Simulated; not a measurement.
## Response to strain in MgTe

Take MgTe in the zinc blende structure (space group F-43m, No. 216; a = 6.439 Å) as the base. Axes: x, y, z lie along the cube axes.

Strains are applied to the cell and any free atomic positions relax.

Computed with PBEsol (PAW, without spin-orbit coupling).

Notes on the quantities. pressure: mean of the normal stresses, compression positive; energy relative to the base: free energy F.

| change | band gap | pressure | energy relative to the base | shortest interatomic distance |
|---|---|---|---|---|
| base | 2.35 eV | -0.01 GPa | 0 meV/atom | 2.788 Å |
| tensor shear ε_xy = +0.29 % | 2.33 eV | -0.01 GPa | +0.1 meV/atom | 2.787 Å |
| tensor shear ε_xy = +1.71 % | 2.22 eV | -0.02 GPa | +2.0 meV/atom | 2.782 Å |
| tensor shear ε_xy = +2.00 % | 2.20 eV | -0.02 GPa | +2.7 meV/atom | 2.781 Å |
| tensor shear ε_xy = +0.86 % | 2.29 eV | -0.01 GPa | +0.5 meV/atom | 2.785 Å |
| tensor shear ε_xy = +1.43 % | 2.25 eV | -0.01 GPa | +1.4 meV/atom | 2.783 Å |
| tensor shear ε_xy = +0.57 % | 2.31 eV | -0.01 GPa | +0.2 meV/atom | 2.786 Å |
| tensor shear ε_xy = +1.14 % | 2.27 eV | -0.01 GPa | +0.9 meV/atom | 2.784 Å |

With Te present, leaving out spin-orbit coupling can change the band edges. No phonon test of stability was made.
